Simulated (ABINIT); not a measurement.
ABINIT run on AlTlF₄ (P4/mmm, 6 atoms in the cell): self-consistent single point.

Computed with LDA (PW92), norm-conserving pseudopotentials (PseudoDojo nc-sr-04 LDA standard) (plane waves; ABINIT 10.0.3).

```yaml
crystal:
  lattice:
    - [3.63601, 0.00000, 0.00000]
    - [0.00000, 3.63601, 0.00000]
    - [0.00000, 0.00000, 6.30565]
  atoms:
    - { symbol: Al, position: [0.00000, 0.00000, 0.00000] }
    - { symbol: Tl, position: [0.50000, 0.50000, 0.50000] }
    - { symbol: F, position: [0.00000, 0.00000, 0.71859] }
    - { symbol: F, position: [0.00000, 0.00000, 0.28141] }
    - { symbol: F, position: [0.50000, 0.00000, 0.00000] }
    - { symbol: F, position: [0.00000, 0.50000, 0.00000] }
```

Reference input (self-consistent single point, DFT, LDA (PW92), plane waves, norm-conserving pseudopotentials (PseudoDojo nc-sr-04 LDA standard)): pseudos = [Al.upf, Tl.upf, F.upf]; ecut = 42 Ha; occopt = 1; ngkpt = 9 9 5; nshiftk = 1; shiftk = 0 0 0; potentials = PseudoDojo nc-sr-04 LDA standard; nband = 26; kptopt = 1; nstep = 60; tolvrs = 1e-12; diemac = 4. This run's input differs from it in these lines:

```diff
@@ -23,3 +23,3 @@
 kptopt 1
-ngkpt 9 9 5
+ngkpt 4 4 3
 nshiftk 1
```

Output, abridged:

```
--- !BeginCycle
solver: {iscf: 7, nstep: 60, nline: 4, wfoptalg: 0, }
tolerances: {tolvrs: 1.00E-12, }
...

     iter   Etot(hartree)      deltaE(h)  residm     vres2
 ETOT  1  -161.09690606899    -1.611E+02 3.332E-01 8.621E+02
 ETOT  2  -161.58833640538    -4.914E-01 1.810E-02 2.429E+02
 ETOT  3  -161.65299133297    -6.465E-02 3.861E-03 6.743E+01
 ETOT  4  -161.66778306621    -1.479E-02 1.260E-03 4.045E+00
 ETOT  5  -161.66840111827    -6.181E-04 1.931E-03 2.379E-01
   [... 4 lines left out ...]
 ETOT 10  -161.66847121405    -2.618E-10 1.129E-03 6.440E-08
 ETOT 11  -161.66847121406    -1.245E-11 6.482E-04 1.470E-09
 ETOT 12  -161.66847121406     1.705E-12 3.127E-04 3.908E-11
 ETOT 13  -161.66847121406    -3.212E-12 1.554E-04 8.258E-13
 At SCF step   13       vres2   =  8.26E-13 < tolvrs=  1.00E-12 =>converged.

 Cartesian components of stress tensor (hartree/bohr^3)
  sigma(1 1)=  1.34169195E-04  sigma(3 2)=  0.00000000E+00
  sigma(2 2)=  1.34169195E-04  sigma(3 1)=  0.00000000E+00
  sigma(3 3)=  1.27699197E-04  sigma(2 1)=  0.00000000E+00

 ----iterations are completed or convergence reached----

 reduced coordinates (array xred) for    6 atoms
       0.000000000000      0.000000000000      0.000000000000
       0.500000000000      0.500000000000      0.500000000000
       0.000000000000      0.000000000000      0.718590000002
       0.000000000000      0.000000000000      0.281409999998
       0.500000000000      0.000000000000      0.000000000000
       0.000000000000      0.500000000000      0.000000000000
 cartesian forces (eV/Angstrom) at end:
   [... lines left out ...]
 Fermi (or HOMO) energy (hartree) =   0.03303   Average Vxc (hartree)=  -0.38329
 Fermi (or HOMO) energy (eV) =   0.89885   Average Vxc (eV)= -10.42992
   [... lines left out ...]
total_energy        : -1.61668471214060E+02
total_energy_eV     : -4.39922282826516E+03
band_energy         : -1.07705967017807E+01
...

-Cartesian components of stress tensor (GPa)         [Pressure= -3.8839E+00 GPa]
- sigma(1 1)=  3.94739332E+00  sigma(3 2)=  0.00000000E+00
- sigma(2 2)=  3.94739332E+00  sigma(3 1)=  0.00000000E+00
- sigma(3 3)=  3.75703945E+00  sigma(2 1)=  0.00000000E+00

 Calculation completed.
```

The run converged in 13 iterations. Against the reference run the free energy hardly moves (within 1 meV/atom), the pressure hardly changes (-3.91 to -3.88 GPa), the largest force hardly changes (0.151 to 0.152 eV/Å) and the gap on the mesh goes from 4.311 to 4.137 eV. That last change comes from which k-points are sampled: the even 4 × 4 in-plane mesh holds zone-boundary points that the odd 9 × 9 one misses. A mesh that misses the band edges gives too wide a gap, so the denser mesh's gap isn't the better one here.

The starting cell comes from a database of computed structures (which also holds hypothetical and non-ambient phases and stackings), without a prior relaxation at this level. Spin-orbit coupling is off. With a pressure of about -4 GPa the cell is away from its equilibrium volume at this level.

Cost on one core of a shared machine: roughly 70 s.
